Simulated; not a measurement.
Levels about the gap of amorphous silicon oxynitride (Si27O24N20) (71 atoms in a cell of 871 Å³, 2.71 g/cm³; zone centre alone, so wide bands show as single levels with stretches between that a denser mesh fills), at the geometry that PBE relaxed, where it gives 1.4 GPa on a denser mesh. The participation number counts the atoms over which a state spreads; weights are charges in smoothed Voronoi cells. The levels come from a single point, so bond lengths are those of that geometry. Method of the levels: PBE, scalar-relativistic without spin-orbit coupling. Sampling: the zone centre alone; Fermi-Dirac width 0.02 eV; no spin polarisation. At PBE the levels at both edges of the gap are localised (band-tail or defect states), and the nearest levels with participation numbers above 8 lie 3.6 eV apart at the zone centre; the filled one of these, at -0.43 eV, is itself still fairly localised.

It comes from a melt-quench run on a machine-learned potential (CHGNet), relaxed afterwards by DFT. O and N atoms were pushed apart under 1.9 Å during the dynamics, to hinder bonds among them. The hot cell started wider than the set density and was brought back towards it in steps. It is the lowest in DFT energy of 2 quenches. It is a model cell: composition and starting density were chosen by hand, and all elements were melted together. No dispersion term was used. Its density started from a set value of 2.71 and ended at 2.71 g/cm³. Cooling (nominally 150 K/ps over its main leg) ran many orders faster than in experiment, which tends to leave more defects and strain. A cell of this size samples the disorder only roughly. The volume was held where the preparation left it, at a PBE pressure of 1.4 GPa. Stress components on the final sampling reach 6.1 GPa. On a 2×2×2 Γ-centred mesh force components of up to 0.14 eV/Å stay, since the relaxation ran on the zone centre alone.

```json
[
 {"E - E(highest filled), eV": "-1.07", "filling": "filled", "participation number": "4.2", "largest on": "N, 3 neighbours", "weight N": "0.66", "weight Si": "0.09", "weight O": "0.26"},
 {"E - E(highest filled), eV": "-0.92", "filling": "filled", "participation number": "14.4", "largest on": "N, 3 neighbours", "weight N": "0.74", "weight Si": "0.09", "weight O": "0.17"},
 {"E - E(highest filled), eV": "-0.66", "filling": "filled", "participation number": "6.5", "largest on": "N, 2 neighbours", "weight N": "0.69", "weight Si": "0.12", "weight O": "0.19"},
 {"E - E(highest filled), eV": "-0.57", "filling": "filled", "participation number": "9.3", "largest on": "N, 2 neighbours", "weight N": "0.74", "weight Si": "0.11", "weight O": "0.16"},
 {"E - E(highest filled), eV": "-0.43", "filling": "filled", "participation number": "8.8", "largest on": "N, 2 neighbours", "weight N": "0.76", "weight Si": "0.10", "weight O": "0.14"},
 {"E - E(highest filled), eV": "-0.09", "filling": "filled", "participation number": "2.7", "largest on": "N, 2 neighbours", "weight N": "0.79", "weight Si": "0.12", "weight O": "0.09"},
 {"E - E(highest filled), eV": "0.00", "filling": "filled", "participation number": "2.8", "largest on": "N, 2 neighbours", "weight N": "0.82", "weight Si": "0.12", "weight O": "0.06"},
 {"E - E(highest filled), eV": "1.77", "filling": "empty", "participation number": "7.0", "largest on": "Si, 4 neighbours", "weight N": "0.35", "weight Si": "0.55", "weight O": "0.10"},
 {"E - E(highest filled), eV": "3.14", "filling": "empty", "participation number": "40.5", "largest on": "Si, 4 neighbours", "weight N": "0.27", "weight Si": "0.46", "weight O": "0.27"},
 {"E - E(highest filled), eV": "3.93", "filling": "empty", "participation number": "23.4", "largest on": "Si, 4 neighbours", "weight N": "0.29", "weight Si": "0.51", "weight O": "0.19"},
 {"E - E(highest filled), eV": "4.23", "filling": "empty", "participation number": "18.8", "largest on": "Si, 4 neighbours", "weight N": "0.25", "weight Si": "0.50", "weight O": "0.24"},
 {"E - E(highest filled), eV": "4.39", "filling": "empty", "participation number": "29.3", "largest on": "Si, 4 neighbours", "weight N": "0.34", "weight Si": "0.51", "weight O": "0.15"},
 {"E - E(highest filled), eV": "4.48", "filling": "empty", "participation number": "26.9", "largest on": "Si, 4 neighbours", "weight N": "0.28", "weight Si": "0.53", "weight O": "0.19"},
 {"E - E(highest filled), eV": "4.54", "filling": "empty", "participation number": "28.1", "largest on": "Si, 4 neighbours", "weight N": "0.27", "weight Si": "0.52", "weight O": "0.21"}
]
```

Most localised among these is the filled level at -0.09 eV, on a N atom, which has 2 neighbours (Si 1.61 Å, Si 1.64 Å).
